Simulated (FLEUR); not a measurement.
## How far to go with the basis cutoff: ZrB2 (P6mm, 3 atoms in the cell)

```
ZrB2
1.0
    1.59292    -2.75903     0.00000
    1.59292     2.75903     0.00000
    0.00000     0.00000     3.54765
Zr B
1 2
Cartesian
  0.00000   0.00000   0.05000
  1.59292   0.91968   1.77382
  1.59292  -0.91968   1.77382
```

Method of the run: PBE, all-electron FLAPW (FLEUR), scalar-relativistic valence in FLEUR.

Base settings: Kmax = 3.8 1/bohr; GmaxXC = 13.3 1/bohr; xcFunctional = pbe; jspins = 1; l_soc = F; mode = hist; fermiSmearingEnergy = 0.00367493 Htr; mesh (inpgen div1-3) = 4 4 3; inpgen gamma flag = true; Gmax = 13.3 1/bohr.

Moved along: Gmax, GmaxXC.

The second cell is the first with its lattice scaled by 0.98.

The mesh stays at the base's, so the ladder's end is converged at best in this setting alone.

Only quantities that move along the ladder and can be compared are tabulated.

The starting cell has typed, rounded lattice constants, without a prior relaxation at this level. Its lattice was rescaled by up to half a per cent. One atom was moved a little off its site on purpose. Values depend on the basis (sphere radii, cutoffs, local orbitals), which need not be converged.

```tsv
Kmax	free energy less the last step's (meV/atom)	energy of the compressed cell less the first (meV/atom)	largest difference of a force vector from the last step's (eV/Å)
2.25 1/bohr	1676.08	-46.94	0.728
2.4 1/bohr	1200.60	-57.54	0.522
2.55 1/bohr	789.58	5.00	0.255
2.69 1/bohr	492.81	20.22	0.070
2.82 1/bohr	347.94	-1.87	0.001
2.94 1/bohr	216.13	36.31	0.019
3.18 1/bohr	102.05	33.23	0.012
3.4 1/bohr	50.10	19.23	0.003
3.6 1/bohr	25.55	19.80	0.001
3.8 1/bohr	12.96	21.55	0.001
3.99 1/bohr	6.95	21.64	0.001
4.16 1/bohr	4.07	21.64	0.000
4.42 1/bohr	1.78	21.81	0.000
4.65 1/bohr	0.75	21.79	0.000
5.03 1/bohr	0.00	21.82	0.000
```

Coarsest Kmax that holds the energy of the compressed cell less the first within 1 meV/atom of the last step, with all finer ones: 3.8 1/bohr; the step before is off by 2.0 meV/atom.

Coarsest Kmax that holds the forces within 0.005 eV/Å of the last step, with all finer ones: 3.4 1/bohr; the step before is off by 0.012 eV/Å.

Coarsest Kmax that holds the free energy within 5 meV/atom of the last step, with all finer ones: 4.16 1/bohr; the step before is off by 6.9 meV/atom.

The energy difference between the two cells stays within 1 meV/atom of the last step's from 3.8 1/bohr on, the total only from 4.65 1/bohr on: much of the error is common to both cells and cancels.
